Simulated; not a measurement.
AlN, response to strain

Take AlN in the zinc blende structure (space group F-43m, No. 216) as the base.

```
CELL_PARAMETERS angstrom
      0.00000     2.18887     2.18887
      2.18887     0.00000     2.18887
      2.18887     2.18887     0.00000
ATOMIC_POSITIONS crystal
  Al 0.00000 0.00000 0.00000
  N  0.25000 0.25000 0.25000
```

Strains are applied to the cell and any free atomic positions relax.

The values are results of plane-wave PAW DFT at the PBEsol level (unnamed code 420 eV), no spin-orbit coupling, not measurements.

Notes on the quantities. energy relative to the base: free energy F.

| change | electron mass | smallest direct gap | band gap | width of the top valence band | energy relative to the base |
|---|---|---|---|---|---|
| base | 0.52 mₑ along k, 0.32 mₑ across (at X) | 4.06 eV | 3.19 eV | 2.72 eV | 0 meV/atom |
| isotropic strain −3.00 % | 0.51 mₑ along k, 0.31 mₑ across (at X) | 4.88 eV | 3.23 eV | 2.92 eV | +58 meV/atom |
| isotropic strain −2.50 % | 0.51 mₑ along k, 0.31 mₑ across (at X) | 4.74 eV | 3.22 eV | 2.89 eV | +40 meV/atom |
| isotropic strain −2.00 % | 0.51 mₑ along k, 0.31 mₑ across (at X) | 4.60 eV | 3.22 eV | 2.85 eV | +25 meV/atom |
| isotropic strain −1.00 % | 0.52 mₑ along k, 0.32 mₑ across (at X) | 4.32 eV | 3.21 eV | 2.78 eV | +6.1 meV/atom |
| isotropic strain +0.50 % | 0.50 mₑ along k, 0.32 mₑ across (at X) | 3.93 eV | 3.18 eV | 2.68 eV | +1.4 meV/atom |
| isotropic strain +1.00 % | 0.53 mₑ along k, 0.32 mₑ across (at X) | 3.80 eV | 3.18 eV | 2.65 eV | +5.7 meV/atom |
| isotropic strain +1.50 % | 0.53 mₑ along k, 0.32 mₑ across (at X) | 3.67 eV | 3.17 eV | 2.62 eV | +13 meV/atom |
| isotropic strain +2.00 % | 0.53 mₑ along k, 0.32 mₑ across (at X) | 3.55 eV | 3.16 eV | 2.59 eV | +22 meV/atom |
| isotropic strain +3.00 % | 0.54 mₑ along k, 0.33 mₑ across (at X) | 3.31 eV | 3.14 eV | 2.53 eV | +49 meV/atom |

Effective masses come from finite differences of ±0.01 Å⁻¹ and carry numerical noise of a few hundredths of mₑ along k: the dip to 0.50 mₑ at +0.50 % is such noise, not a response to strain. Along k means along the line from Γ to the band edge. Whether these cells are dynamically stable was not tested. This is not the structure that AlN has at room temperature and ambient pressure.
